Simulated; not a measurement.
The parent structure is ZrN in the rock salt structure (space group Fm-3m, No. 225; a = 4.586 Å; relaxed with 0.1 eV smearing). Axes: x, y, z lie along the cube axes.

Structures relaxed with r2SCAN (PAW, without spin-orbit coupling).

Base:

Simulated powder pattern, Cu Kα1, λ = 1.54056 Å (kinematic, ideal powder, no thermal factors, no anomalous dispersion; the 8 strongest lines at most, above 2 %, up to 2θ = 90°):

| 2θ (°) | I/Imax (%) | hkl |
|---|---|---|
| 33.82 | 100 | (111) |
| 39.25 | 89 | (200) |
| 56.72 | 57 | (220) |
| 67.70 | 43 | (311) |
| 71.15 | 19 | (222) |
| 84.41 | 9.0 | (400) |

Now apply this change: tensor shear ε_xz = −1.80 % (engineering shear γ = -0.0360); the atoms relax in the strained cell.

Question: Where do the lines fall after the change?

Answer: 
Simulated powder pattern, Cu Kα1, λ = 1.54056 Å (kinematic, ideal powder, no thermal factors, no anomalous dispersion; the 8 strongest lines at most, above 2 %, up to 2θ = 90°):

```
2θ (°)  d (Å)  I/Imax (%)       hkl
------  -----  ----------  --------
33.41   2.679          87  (1 1 -1)
34.25   2.616          82     (111)
39.25   2.293          50     (020)
39.27   2.292         100     (200)
55.63   1.651          17  (2 0 -2)
56.74   1.621          64     (220)
66.98   1.396          25  (3 1 -1)
68.49   1.369          23     (311)
```

The indices refer to the base's conventional cell; one index is shown for lines that coincide. The space group is now Immm (No. 71).

No phonon test of stability was made. The final runs are not spin-polarised.
